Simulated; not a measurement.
An input (PBE, scalar-relativistic without spin-orbit coupling):

Input:
```yaml
crystal:
  lattice:
    - [6.271333939, 0.1022227432, 0]
    - [0.1022227432, 6.271333939, 0]
    - [0, 0, 6.271333939]
  atoms:
    - { symbol: Cs, position: [0, 0, 0] }
    - { symbol: Sn, position: [0.5, 0.5, 0.5] }
    - { symbol: I, position: [0, 0.5, 0.5] }
    - { symbol: I, position: [0.5, 0.5, 0] }
    - { symbol: I, position: [0.5, 0, 0.5] }
basis: { ecutwfc: 420, ecutrho_ratio: 4, xc_grid: 2, fft_grid_basis: typed }
kpoints: { mp_grid: { grid: [6, 6, 6] } }
hamiltonian:
  xc: pbe
  dispersion: none
  pseudopotentials: { kind: paw }
scf: { occupations: { method: fermi_dirac, width: 0.05 }, convergence: { dr2_threshold: 0.0000000005 } }
relax: { f_tol: 0.005, max_steps: 50 }
output: { forces: true, stress: true }
checkpoint: { write: state.ck, write_every: 1000 }
```

Task: Which symmetry and how many k-points will the program report, and about how many plane waves at Γ?

Result: Space group Cmmm (ITA 65) with 8 operations, k-points 52 of 216, and 4833 plane waves at Γ.

The cells carry an imposed strain or load. Whether these cells are dynamically stable was not tested. The cell was made from CsSnI3 in the cubic perovskite structure (space group Pm-3m, No. 221) by this change: tensor shear ε_xy = +1.63 %. Many cubic perovskites are stable only at high temperature; tilts and polar distortions were not tested.
